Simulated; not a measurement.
Consider Rb in the bcc (W type) structure (space group Im-3m, No. 229; a = 5.671 Å).

(Cell as relaxed with PBE.)

Levels (PAW): PBE (420 eV, spin-orbit coupling left out); r2SCAN (500 eV, no SOC).

Each level relaxes its own structure.

```csv
quantity,PBE,r2SCAN
volume per atom,91.19 Å³,___
lattice parameter a,567.1 pm,___
band gap,zero,___
```

Task: What does r2SCAN give?

Result: 
- volume per atom, r2SCAN: 94.98 Å³
- lattice parameter a, r2SCAN: 574.8 pm
- band gap, r2SCAN: zero

PBE's volume per atom lies 3.79 Å³ below r2SCAN's (4.0 %); PBE's lattice parameter a lies 7.7 pm below r2SCAN's (1.3 %); the two agree on the band gap. Neither level is exact; r2SCAN is the comparison here, not a measurement.

Whether these cells are dynamically stable was not tested. All final runs are without spin polarisation.
